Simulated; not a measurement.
Relaxation of the atoms of PtBr₂ (Fm-3m, 3 atoms in the cell) at several settings

```xyz
3
Lattice="0.0000 2.9720 2.9720 2.9720 0.0000 2.9720 2.9720 2.9720 0.0000" Properties=species:S:1:pos:R:3 pbc="T T T"
Pt     0.0000     0.0000     0.0000
Br     1.4860     1.4860     1.4860
Br     4.4579     4.4579     4.4579
```

Base: PBE. Its settings: basis.ecutwfc = 420 eV; kpoints.mp_grid.grid = 8 8 8; hamiltonian.xc = pbe; hamiltonian.pseudopotentials = {kind: paw} (the program's default PAW files); scf.occupations.method = cold; scf.occupations.width = 0.136 eV. Starting volume 17.50 Å³ per atom.

Each line gives the change from the base single point and the result:

- atoms moved at random; relax: default → atoms; relax.f_tol: default → 0.03 eV/Å: pressure 45.37 GPa; largest force (vector length) 0.015 eV/Å; relaxation steps 7; free energy against the base single point -3.6 meV/atom.
- atoms moved at random; relax: default → atoms; relax.f_tol: default → 0.1 eV/Å: pressure 45.64 GPa; largest force (vector length) 0.102 eV/Å; relaxation steps 7; free energy against the base single point -2.9 meV/atom.

The starting cell was generated: these elements placed on a structure prototype, without a prior relaxation; it need not be a known phase or ordering of this composition. Its lattice was rescaled by a random factor within 2.5 % of one. In the base cell the forces on the atoms vanish by symmetry. From the displaced starts the atoms don't return to these sites but settle in a distorted arrangement of lower energy, with Pt shifted against Br mainly along one cubic axis (the runs used no symmetry), so the Fm-3m arrangement isn't the lowest one in this fixed cell. Spin polarisation is off. The program's pressure includes its estimate of the finite-basis (Pulay) stress.

Left out of this page: 1 run of the series outside the window shown, repeating another row's setting, or not comparable.

Keys are those of the program.
